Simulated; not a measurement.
Abridged output:

```
Pseudopotential: Mn, paw, valence charge 15
Crystal: 2 atoms, lattice volume = 30.358 Å³
Basis set: ecut = 420 eV, 609 PW (Γ), exchange–correlation on 48×48×48 points (8 copies of the dense FFT grid, shifted against one another)
Bands: 19, of which v1, the nominal top of the filled ones, is band 15 counted from 1 (14 counted from 0)
Symmetry: 48 space group operations
k-points: 145 of 4096
Functional: x = pbe(κ = 0.804, μ = 0.2195149727645171), c = pbe(β = 0.06672455060314922)
SCF iter   1: F=—  HF=-7795.005154 eV  |F-HF|=—  |Δ(HF+E_count)|=         —  Δρ=5.51e-2  dr2=7.96e-1  ethr=3.10e-3  ⟨swp⟩=4.0  Hψ=10707  notcnv=0
SCF iter   2: F=—  HF=-7794.972412 eV  |F-HF|=—  |Δ(HF+E_count)|=   3.27e-2  Δρ=3.69e-2  dr2=4.25e-1  ethr=2.65e-3  ⟨swp⟩=2.0  Hψ=4410  notcnv=0
SCF 1 converged in 10 iterations: F = -7794.868579 eV  dr2 = 1.07e-11
SCF converged after 10 iterations
Free energy (F): -7794.868579 eV
Internal energy: -7794.855848 eV  (E = F + TS)
E sigma→0 (E₀):  -7794.862214 eV
Entropy (-TS):   -0.012730 eV (-6.365 meV/atom)
Fermi energy:    12.867090 eV
--- Forces (eV/Å), atoms counted from 1 ---
  atom   1  Mn    -0.00000000     0.00000000    -0.00000000
  atom   2  Mn    -0.00000000     0.00000000    -0.00000000
--- Stress (GPa, compression-positive) ---
       -0.008890       0.000000      -0.000000
        0.000000      -0.008890       0.000000
        0.000000      -0.000000      -0.008890
  P = ⅓ Tr σ = -0.0089 GPa (-0.089 kbar)
```

### Question
What was computed, and what are the main results?

### Answer
Mn, 2 atoms in the cell, with Kohn–Sham DFT with the PBE functional, run with PAW and 420 eV plane waves, spin-orbit coupling left out, earlier PAW set. The last SCF converged to F = -7794.868579 eV, or -3897.4343 eV per atom, at a pressure of -0.01 GPa. The total energy compares only with runs of the same code, potentials and settings.

Whether these cells are dynamically stable was not tested. Starting moments died away, wholly or in part, for Si → Mn; another magnetic solution may exist. The final runs are not spin-polarised. The cell was made from Si by this change: Si → Mn; the result is a hypothetical phase, not in the database extracts checked.
